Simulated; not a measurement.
# (Mg,Zn)O: Mg₅Zn₁₁O₁₆

A 32-atom cell of (Mg,Zn)O started in the rock salt structure, site fractions Mg 0.312, Zn 0.688, short-range order -0.07 in the first shell of the mixed sites (0 is random, a negative value favours unlike neighbours), space group C2/m at the end, a special quasirandom arrangement that stands for the random alloy, relaxed within its symmetry.

The mixing enthalpy is taken against the end members in the rock salt type (which need not be the stable form of ZnO), relaxed in the same cell and mesh.

Method: PBE (plane waves to 420 eV, PAW). Spin–orbit coupling is left out; PBE gaps are too small against experiment. Its k-point mesh 3×3×3, Fermi–Dirac width 0.01 eV.

- volume per atom: 9.99 Å³
- O–Zn bonds: 2.162 Å on average, from 2.145 to 2.179 (66)
- Mg–O bonds: 2.137 Å on average, from 2.129 to 2.159 (30)
- mixing enthalpy per site of the mixed sublattice: -7 meV
- departure of the mean lattice parameter from Vegard's line: under 0.15 %, inside the noise of the relaxations
- PBE gap over the mesh and listed points off it: 1.36 eV

```
CELL_PARAMETERS angstrom
     -4.30537     4.30781     4.30866
      4.30602    -4.30452     4.30602
      4.30866     4.30781    -4.30537
ATOMIC_POSITIONS crystal
  Zn 0.00077 0.24955 0.75077
  Zn 0.99966 0.50034 0.50014
  Zn 0.99968 0.75000 0.25032
  Mg 0.25075 0.99969 0.74980
  Mg 0.99980 0.99969 0.00075
  Zn 0.25000 0.25000 0.50000
  Mg 0.24925 0.50031 0.25020
  Zn 0.50032 0.75000 0.74968
  Zn 0.25000 0.75000 0.00000
  Zn 0.50034 0.99966 0.49986
  Zn 0.49923 0.25045 0.24923
  Zn 0.75014 0.50034 0.74966
  Mg 0.50020 0.50031 0.99925
  Mg 0.75000 0.75000 0.50000
  Zn 0.74986 0.99966 0.25034
  Zn 0.75000 0.25000 0.00000
  O  0.50000 0.74422 0.25000
  O  0.49762 0.99990 0.99751
  O  0.49746 0.25000 0.75254
  O  0.74724 0.50282 0.24995
  O  0.49995 0.50282 0.49724
  O  0.75000 0.75000 0.00000
  O  0.75276 0.99718 0.75005
  O  0.00254 0.25000 0.24746
  O  0.75000 0.25000 0.50000
  O  0.00238 0.50010 0.00249
  O  0.00000 0.75578 0.75000
  O  0.24751 0.99990 0.24762
  O  0.00005 0.99718 0.50276
  O  0.25000 0.25000 0.00000
  O  0.25249 0.50010 0.75238
  O  0.25000 0.75000 0.50000
```
